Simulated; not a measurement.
# ZnS under load (space group Imm2): band-edge transport data

Input:

```
ZnS
1.0
   -0.01329     2.68138     2.71135
    2.68138    -0.01329     2.71135
    2.66809     2.66809     0.00000
Zn S
1 1
Cartesian
  0.00000   0.00000  -0.00487
  1.33405   1.33405   1.36055
```

These are r2SCAN with spin-orbit coupling, rigid bands (plane waves, PAW) values and carry that method's errors. Condition of this run: uniaxial stress along [110] of 1 GPa (compression positive) (the target of the relaxation). How the cell was made: cell and atoms relaxed with r2SCAN, then loaded as said.

```yaml
band_gap: 2.67 eV
electron conductivity mass (300 K, dilute): 0.21 mₑ
hole conductivity mass (300 K, dilute): 0.69 (x), 0.69 (y), 0.86 (z) mₑ
effective density of states N_c (300 K): 2.3e18 cm⁻³
effective density of states N_v (300 K): 2.5e19 cm⁻³
density_of_states_mass_electrons: 0.20 mₑ
density_of_states_mass_holes: 1.01 mₑ
Seebeck coefficient, n-type 1e19 cm⁻³, 300 K: -116 μV/K
Seebeck coefficient, p-type 1e19 cm⁻³, 300 K: 355 μV/K
best p-type power factor at 300 K for τ = 10 fs (best axis; densities from 1e16 to 1e21 cm⁻³ tried, whether or not they can be reached): 15.9 μW/(cm·K²) at 3e20 cm⁻³
```

Rigid bands; masses and Seebeck coefficients take one relaxation time τ for all states and one kind of carrier; polarons and phonon drag are left out. The axes x, y and z are the cubic ones. The equal hole masses along x and y hide a strong in-plane anisotropy: under this load holes conduct far better along [110] than along [1-10].
